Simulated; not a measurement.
Subject: the surface energy of the Ru(0001) slab, the mean of its two faces. Reaction: 7 Ru (hcp) → cell A.

A: a slab of Ru (hcp, P6₃/mmc) cut along (0001), 7 atoms, hexagonal cell of 2.72 Å (6.4 Å²), symmetry P-6m2, 12.7 Å thick under 16 Å of vacuum, in-plane vectors held at the crystal's; planes from bottom to top: Ru × 7; all atoms within 0.5 Å of the crystal's sites, so no reconstruction; spin state with PBE: run without spin.

The program with PAW potentials; structures come from PBE relaxations, nuclei static, no net charge. The program runs with its default PAW set. Other levels take these structures. The lattices are those relaxed with PBE, so at other levels the solids can be strained, which can shift their values either way. The PBE and r2SCAN runs included a dispersion term (D3(BJ) and D4), which is taken off here; the other levels were run without one.

Measured surface energy, not of this face alone: 3.04 J/m² (estimated from liquid surface tension; average face; as tabulated in arXiv:1906.07467). It is no value for one ideal face, so it sets the scale and ranks no level.

**Question.** What do the levels (PBE, LDA, PBEsol, RPBE, r2SCAN) give beside the measured value?

**Answer.** 
```
Level   computed (J/m²)  computed less measured
------  ---------------  ----------------------
PBE                2.63                   -0.41
LDA                3.20                    0.16
PBEsol             3.04                    0.00
RPBE               2.40                   -0.64
r2SCAN             2.84                   -0.20
```

The levels span 0.80 J/m², from RPBE (2.40) to LDA (3.20).
